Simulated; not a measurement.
A computed series for Ag: response to strain

Start from Ag in the fcc (Cu type) structure (space group Fm-3m, No. 225; a = 4.1483 Å; relaxed with 0.1 eV smearing). Axes: x, y, z lie along the cube axes.

Strains are applied to the cell and any free atomic positions relax.

Computed with DFT with PBE, PAW potentials and a 420 eV plane-wave cutoff, no spin-orbit coupling.

Candidates:
(a) uniaxial strain ε_xx = −5.27 %
(b) uniaxial strain ε_zz = −1.80 %
(c) strain tensor (xx, yy, zz, yz, xz, xy) = (+2.25, +0.36, −0.61, +0.69, −0.81, −0.53) %
(d) uniaxial strain ε_zz = −4.96 %

Notes on the quantities. energy relative to the base: free energy F.

Problem. Order them by energy relative to the base, lowest first.

Solution. (b) uniaxial strain ε_zz = −1.80 % (+2.1 meV/atom), (c) strain tensor (xx, yy, zz, yz, xz, xy) = (+2.25, +0.36, −0.61, +0.69, −0.81, −0.53) % (+3.7 meV/atom), (d) uniaxial strain ε_zz = −4.96 % (+17 meV/atom), (a) uniaxial strain ε_xx = −5.27 % (+19 meV/atom)

Stability against distortions was not tested.
